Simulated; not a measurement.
AgInTe2: strain along the normal

AgInTe2 (chalcopyrite, I-42d, 33.008 Å³/atom and stress up to 0.01 GPa in the relaxed cell, c along z) under an equal strain ε in the (001) plane with the normal axis free, as in a coherent film. PBEsol in a plane-wave DFT program (PAW, default set), 420 eV, 7×7×7 Γ-centred mesh, Fermi-Dirac smearing 0.05 eV; ions are relaxed, or left where forces stay under 0.02 eV/Å, within the symmetry of each cell.

Here s stands for strain and y for normal strain.

```
strain (%)  normal strain (%)
----------  -----------------
-3.00                       ?
-1.50                    2.07
-0.75                    1.03
0.00                     0.00
0.75                    -1.04
1.50                    -2.09
```

Q: Fit y against s with a straight line, and predict the withheld value at s = -3.00.

A: Means: s 0, y -0.006. About the means, the sum of products is -7.7925 and the sum of squares of s is 5.6250; the slope is their ratio. Least squares gives y = -0.006 - 1.3853·s. Residuals (row less fit): -0.002, -0.003, 0.006, 0.005, -0.006; standard error 0.006 (degrees of freedom: 3). The slope, -1.385 ± 0.003, is the elastic response of the normal axis, −2C13/C33. At the withheld row, y = -0.006 - 1.3853 × (-3.00) = 4.150%. The calculation gives 4.11%, 0.040% below the prediction (0.6 % of the range of y in the table). The row lies outside the fitted rows, so this is an extrapolation. From the scatter of the fitted rows alone, a prediction at this place has a standard error of 0.010%, so the miss is 4.0 times that.

A polynomial of degree 2 through the 8 other runs of the series gives 4.10 there, so most of the miss is curvature that the fit leaves out. This level leaves no gap over 0.05 eV at strain -3.00, 0.75, 1.50 %. The start is a measured cell from the literature; how it stands against other phases or cation orders wasn't checked. Spin-orbit coupling is left out, which can shift these values for the heavy elements here. Rows are the converged runs of the series near zero and its far end; series whose fitted rows scatter by over a few per cent of the range, as at a crossing or softening among them, aren't shown in this form, nor equations of state whose B0' disagrees with the runs' pressures. Most that stay on the fit to the last digits aren't either.
